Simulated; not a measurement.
A set of cells, compared by their work function (top / bottom face where they differ).

Cell A: a slab of Al (fcc, Fm-3m) cut along (111), 64 atoms, hexagonal cell of 8.57 Å (63.6 Å²), symmetry P3m1, 16.0 Å thick under 16 Å of vacuum, in-plane vectors held at the crystal's; planes from bottom to top: Al9 × 7 | Ti; added, foreign or displaced atoms, above the top plane: Ti bound to 3 Al at 2.59 Å; spin state with PBE: run without spin, k-point mesh 5×5×1.
```
Al63Ti
1.0
    8.57249     0.00000     0.00000
    4.28625     7.42399     0.00000
    0.00000     0.00000    31.99443
Al Ti
63 1
Direct
  0.99994   0.99994   0.24841
  0.33345   0.99994   0.24841
  0.66650   0.00034   0.24837
  0.99994   0.33345   0.24841
  0.33375   0.33375   0.24773
  0.66584   0.33375   0.24773
  0.00034   0.66650   0.24837
  0.33375   0.66584   0.24773
  0.66650   0.66650   0.24837
  0.11111   0.11111   0.32242
  0.44440   0.11172   0.32233
  0.77721   0.11172   0.32233
  0.11172   0.44440   0.32233
  0.44444   0.44444   0.32208
  0.77721   0.44440   0.32233
  0.11172   0.77721   0.32233
  0.44440   0.77721   0.32233
  0.77778   0.77778   0.32238
  0.88820   0.22256   0.39551
  0.22256   0.22256   0.39551
  0.55518   0.22297   0.39552
  0.88901   0.55531   0.39530
  0.22297   0.55518   0.39552
  0.55518   0.55518   0.39552
  0.88901   0.88901   0.39530
  0.22256   0.88820   0.39551
  0.55531   0.88901   0.39530
  0.99977   0.99977   0.46867
  0.33380   0.99977   0.46867
  0.66638   0.00058   0.46891
  0.99977   0.33380   0.46867
  0.33336   0.33336   0.46903
  0.66661   0.33336   0.46903
  0.00058   0.66638   0.46891
  0.33336   0.66661   0.46903
  0.66638   0.66638   0.46891
  0.11111   0.11111   0.54172
  0.44472   0.11063   0.54238
  0.77798   0.11063   0.54238
  0.11063   0.44472   0.54238
  0.44444   0.44444   0.54186
  0.77798   0.44472   0.54238
  0.11063   0.77798   0.54238
  0.44472   0.77798   0.54238
  0.77778   0.77778   0.54250
  0.88978   0.22178   0.61439
  0.22178   0.22178   0.61439
  0.55645   0.22043   0.61447
  0.88821   0.55691   0.61663
  0.22043   0.55645   0.61447
  0.55645   0.55645   0.61447
  0.88821   0.88821   0.61663
  0.22178   0.88978   0.61439
  0.55691   0.88821   0.61663
  0.00017   0.00017   0.68872
  0.33298   0.00017   0.68872
  0.66505   0.00323   0.69366
  0.00017   0.33298   0.68872
  0.32798   0.32798   0.68694
  0.67738   0.32798   0.68694
  0.00323   0.66505   0.69366
  0.32798   0.67738   0.68694
  0.66505   0.66505   0.69366
  0.44444   0.44444   0.74720
```

Cell B: a slab of Al (fcc, Fm-3m) cut along (111), 63 atoms, hexagonal cell of 8.57 Å (63.6 Å²), symmetry P3m1, 14.1 Å thick under 16 Å of vacuum, in-plane vectors held at the crystal's; planes from bottom to top: Al9 × 6 | TiAl8; added, foreign or displaced atoms, within the planes: Ti bound to 9 Al at 2.77–2.85 Å; spin state with PBE: run without spin, k-point mesh 5×5×1.
```xyz
63
Lattice="8.5725 0.0000 0.0000 4.2862 7.4240 0.0000 0.0000 0.0000 29.9988" Properties=species:S:1:pos:R:3 pbc="T T T"
Al    -0.0065     0.0055     7.9697
Al     2.8575     0.0000     7.9990
Al     5.7215     0.0055     7.9697
Al     1.4207     2.4776     7.9697
Al     4.2943     2.4776     7.9697
Al     7.1437     2.4747     7.9436
Al     2.8575     4.9493     7.9815
Al     5.7165     4.9409     7.9697
Al     8.5710     4.9409     7.9697
Al     1.4203     0.8298    10.3425
Al     4.2947     0.8298    10.3425
Al     7.1437     0.8335    10.3302
Al     2.8575     3.3017    10.3441
Al     5.7224     3.2952    10.3302
Al     8.5650     3.2952    10.3302
Al     4.2844     5.7732    10.3441
Al     7.1437     5.7645    10.3425
Al    10.0031     5.7732    10.3441
Al     8.5651     1.6540    12.6726
Al     2.8575     1.6554    12.6690
Al     5.7224     1.6540    12.6726
Al     9.9913     4.1187    12.6690
Al     4.2962     4.1187    12.6690
Al     7.1437     4.1159    12.6726
Al    11.4300     6.6106    12.6690
Al     5.7102     6.5963    12.6690
Al     8.5773     6.5963    12.6690
Al    -0.0002     0.0079    15.0059
Al     2.8575     0.0000    15.0021
Al     5.7152     0.0079    15.0059
Al     1.4218     2.4708    15.0059
Al     4.2932     2.4708    15.0059
Al     7.1437     2.4747    15.0245
Al     2.8575     4.9493    14.9930
Al     5.7218     4.9452    15.0059
Al     8.5657     4.9452    15.0059
Al     1.4267     0.8261    17.3490
Al     4.2883     0.8261    17.3490
Al     7.1437     0.8312    17.3567
Al     2.8575     3.2934    17.3184
Al     5.7205     3.2964    17.3567
Al     8.5670     3.2964    17.3567
Al     4.2916     5.7773    17.3184
Al     7.1437     5.7718    17.3490
Al     9.9959     5.7773    17.3184
Al     8.5532     1.6609    19.6956
Al     2.8575     1.6538    19.6758
Al     5.7343     1.6609    19.6956
Al     9.9993     4.1233    19.6236
Al     4.2882     4.1233    19.6236
Al     7.1437     4.1022    19.6956
Al    11.4300     6.6013    19.6236
Al     5.7115     6.5971    19.6758
Al     8.5760     6.5971    19.6758
Al    -0.0161     0.0049    22.0264
Al     2.8575     0.0000    22.0107
Al     5.7311     0.0049    22.0264
Al     1.4164     2.4861    22.0264
Al     4.2985     2.4861    22.0264
Ti     7.1437     2.4747    21.9382
Al     2.8575     4.9493    21.9179
Al     5.7112     4.9329    22.0264
Al     8.5763     4.9329    22.0264
```

Cell C: a slab of Al (fcc, Fm-3m) cut along (111), 63 atoms, hexagonal cell of 8.57 Å (63.6 Å²), symmetry P3m1, 14.1 Å thick under 16 Å of vacuum, in-plane vectors held at the crystal's; planes from bottom to top: Al9 × 5 | TiAl8 | Al9; added, foreign or displaced atoms, within the planes: Ti bound to 12 Al at 2.81–2.88 Å; spin state with PBE: run without spin, k-point mesh 5×5×1.
```xyz
63
Lattice="8.5725 0.0000 0.0000 4.2862 7.4240 0.0000 0.0000 0.0000 29.9988" Properties=species:S:1:pos:R:3 pbc="T T T"
Al     0.0052     0.0030     7.9681
Al     2.8575     0.0087     7.9478
Al     5.7098     0.0030     7.9681
Al     1.4363     2.4703     7.9478
Al     4.2787     2.4703     7.9478
Al     7.1437     2.4715     7.9606
Al     2.8575     4.9433     7.9681
Al     5.7122     4.9509     7.9606
Al     8.5753     4.9509     7.9606
Al     1.4340     0.8279    10.3284
Al     4.2809     0.8279    10.3284
Al     7.1437     0.8343    10.3327
Al     2.8575     3.2934    10.3284
Al     5.7090     3.2961    10.3315
Al     8.5785     3.2961    10.3315
Al     4.2944     5.7695    10.3327
Al     7.1437     5.7811    10.3315
Al     9.9931     5.7695    10.3327
Al     8.5761     1.6454    12.6633
Al     2.8575     1.6498    12.6829
Al     5.7114     1.6454    12.6633
Al    10.0068     4.1235    12.6633
Al     4.2807     4.1235    12.6633
Al     7.1437     4.1244    12.6600
Al    11.4300     6.5991    12.6673
Al     5.7130     6.6044    12.6633
Al     8.5744     6.6044    12.6633
Al     0.0033     0.0019    15.0103
Al     2.8575     0.0032    15.0142
Al     5.7117     0.0019    15.0103
Al     1.4316     2.4730    15.0142
Al     4.2834     2.4730    15.0142
Al     7.1437     2.4701    14.9793
Al     2.8575     4.9455    15.0103
Al     5.7110     4.9516    14.9793
Al     8.5765     4.9516    14.9793
Al     1.4463     0.8350    17.3697
Al     4.2687     0.8350    17.3697
Al     7.1437     0.8315    17.3700
Al     2.8575     3.2793    17.3697
Al     5.7154     3.2998    17.3145
Al     8.5721     3.2998    17.3145
Al     4.2920     5.7709    17.3700
Al     7.1437     5.7738    17.3145
Al     9.9955     5.7709    17.3700
Al     8.6123     1.6527    19.6658
Ti     2.8575     1.6498    19.6578
Al     5.6752     1.6527    19.6658
Al    10.0186     4.0886    19.6658
Al     4.2689     4.0886    19.6658
Al     7.1437     4.1244    19.5843
Al    11.4300     6.5991    19.7321
Al     5.7374     6.6321    19.6658
Al     8.5501     6.6321    19.6658
Al     0.0168     0.0097    22.0917
Al     2.8575     0.0154    22.0312
Al     5.6982     0.0097    22.0917
Al     1.4421     2.4670    22.0312
Al     4.2729     2.4670    22.0312
Al     7.1437     2.4887    21.9515
Al     2.8575     4.9300    22.0917
Al     5.7271     4.9423    21.9515
Al     8.5603     4.9423    21.9515
```

Cell D: a slab of Al (fcc, Fm-3m) cut along (111), 63 atoms, hexagonal cell of 8.57 Å (63.6 Å²), symmetry P3m1, 14.1 Å thick under 16 Å of vacuum, in-plane vectors held at the crystal's; planes from bottom to top: Al9 × 4 | TiAl8 | Al9 × 2; added, foreign or displaced atoms, within the planes: Ti bound to 12 Al at 2.81–2.83 Å; spin state with PBE: run without spin, k-point mesh 5×5×1.
```xyz
63
Lattice="8.5725 0.0000 0.0000 4.2862 7.4240 0.0000 0.0000 0.0000 29.9988" Properties=species:S:1:pos:R:3 pbc="T T T"
Al     0.0000     0.0069     7.9765
Al     2.8640     0.0038     7.9807
Al     5.7085     0.0038     7.9807
Al     1.4282     2.4750     7.9797
Al     4.2862     2.4671     7.9807
Al     7.1443     2.4750     7.9797
Al     2.8515     4.9459     7.9765
Al     5.7210     4.9459     7.9765
Al     8.5725     4.9486     7.9797
Al     1.4287     0.8204    10.3433
Al     4.2862     0.8249    10.3614
Al     7.1438     0.8204    10.3433
Al     2.8613     3.3018    10.3433
Al     5.7112     3.3018    10.3433
Al     8.5725     3.2996    10.3371
Al     4.2862     5.7742    10.3405
Al     7.1398     5.7764    10.3433
Al    10.0051     5.7764    10.3433
Al     8.5725     1.6464    12.6396
Al     2.8525     1.6527    12.6758
Al     5.7200     1.6527    12.6758
Al    10.0041     4.1261    12.6396
Al     4.2862     4.1233    12.6631
Al     7.1408     4.1261    12.6396
Al    11.4290     6.5997    12.6631
Al     5.7160     6.5997    12.6631
Al     8.5725     6.5933    12.6758
Al     0.0000     0.0078    15.0149
Al     2.8700     0.0072    15.0244
Al     5.7025     0.0072    15.0244
Al     1.4232     2.4779    14.9716
Al     4.2862     2.4603    15.0244
Al     7.1493     2.4779    14.9716
Al     2.8508     4.9455    15.0149
Al     5.7217     4.9455    15.0149
Al     8.5725     4.9429    14.9716
Al     1.4568     0.8251    17.3374
Ti     4.2862     0.8249    17.3196
Al     7.1156     0.8251    17.3374
Al     2.8713     3.2751    17.3374
Al     5.7012     3.2751    17.3374
Al     8.5725     3.2996    17.2949
Al     4.2862     5.7742    17.3786
Al     7.1580     5.7984    17.3374
Al     9.9870     5.7984    17.3374
Al     8.5725     1.6423    19.6329
Al     2.8923     1.6297    19.6268
Al     5.6802     1.6297    19.6268
Al    10.0077     4.1282    19.6329
Al     4.2862     4.1288    19.6873
Al     7.1373     4.1282    19.6329
Al    11.4338     6.5969    19.6873
Al     5.7112     6.5969    19.6873
Al     8.5725     6.6393    19.6268
Al     0.0000     0.0079    22.0505
Al     2.8660     0.0049    22.0196
Al     5.7065     0.0049    22.0196
Al     1.4304     2.4737    22.0054
Al     4.2862     2.4649    22.0196
Al     7.1421     2.4737    22.0054
Al     2.8506     4.9454    22.0505
Al     5.7219     4.9454    22.0505
Al     8.5725     4.9512    22.0054
```

Plane-wave PAW calculations with the program, its default PAW set, cutoff 420 eV, 500 eV for r2SCAN. The structures are at rest with PBE, within the held lattices; other levels are single points on them. Neutral cells; Fermi-Dirac smearing of at most 0.10 eV in the solids, energies taken to zero width. The lattices are those relaxed with PBE, so at other levels the solids can be strained, which adds to the spread. Larger cells are relaxed from a start prepared with the learned potential CHGNet, on a coarser mesh till forces fall under 0.03 eV/Å, which some starts already meet. No structure search was made; lower ones may exist. Values are for these cell sizes. A dispersion term ran beside these levels; it doesn't touch the electrons. Vacuum level less Fermi level; the slabs are metallic.

Problem. Predict the work function (top / bottom face where they differ) (eV) of each cell with r2SCAN.

Solution. 
```csv
cell,r2SCAN
A,3.10 / 4.13
B,4.07
C,4.16 / 4.12
D,4.06 / 4.09
```

With r2SCAN the top face's value is clearly lowest for A. The bottom faces are all clean Al(111), yet range from 4.07 to 4.13 eV, so the order of B, C and D isn't resolved at this slab thickness and mesh.

Problem. How do the other levels compare?

Solution. 
| system | PBE |
|---|---|
| A | 3.18 / 4.08 |
| B | 4.02 |
| C | 4.11 / 4.06 |
| D | 4.02 |

With PBE too the top face's value is clearly lowest for A, while the clean bottom faces range from 4.02 to 4.08 eV, so the small differences between B, C and D aren't resolved.
